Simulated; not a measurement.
Take BiOF (space group P4/nmm, No. 129; a = 3.7367 Å, c = 6.1627 Å) as the base. Axes: x, y, z lie along a, b, c of the conventional cell.

The change: a pure shear with ε_xy = ε_yx = -0.0376; the atoms relax in the strained cell.

Levels (PAW): PBEsol (420 eV, scalar-relativistic without spin-orbit coupling); PBEsol+SOC (420 eV, spin-orbit coupling included).

The geometry is relaxed with PBEsol.

* **PBEsol smallest direct gap**: 3.20 eV
* **PBEsol lowest conduction level above the VBM at special points**: Z 3.09 eV; Γ 3.59 eV; R 3.95 eV; T 4.07 eV
* **PBEsol gap character**: indirect, T → Z

Task: What does PBEsol+SOC give at this geometry for the smallest direct gap, lowest conduction level above the VBM at special points and gap character?

Result: The smallest direct gap decreases by 0.42 eV to 2.78 eV; the lowest conduction level above the VBM at special points goes from Z 3.09 eV; Γ 3.59 eV; R 3.95 eV; T 4.07 eV to Z 2.74 eV; Γ 3.36 eV; R 3.64 eV; T 3.75 eV; the gap character becomes indirect, Z–A₀ (27 % along) → Z (PBEsol: indirect, T → Z).

Single points use the geometry relaxed with PBEsol. Differences between runs with and without spin-orbit coupling are approximate. With Bi present, leaving out spin-orbit coupling can change the band edges. No phonon test of stability was made. Labels are those of the standard path for the cell's own space group.
